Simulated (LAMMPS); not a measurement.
Surface tension of liquid HgSe over temperature.

Level of theory: classical MD, pair style sw, file CdTeZnSeHgS0.sw; code LAMMPS.

| T (K) | surface tension |
|---|---|
| 1050 | 0.12 ± 0.01 N/m |
| 1210 | 0.065 ± 0.008 N/m |
| 1420 | 0.05 ± 0.01 N/m |

The film starts with equal numbers of Hg and Se atoms. Mercury evaporates into the vacuum beside it, the more so the hotter it is, and the outermost layer of the liquid is rich in mercury, so the tension isn't that of a uniform 1:1 liquid.

Caution: the real compound melts congruently only under the pressure of its own vapour and loses its more volatile element when open.

Uncertainties are statistical and leave out the potential's own error.
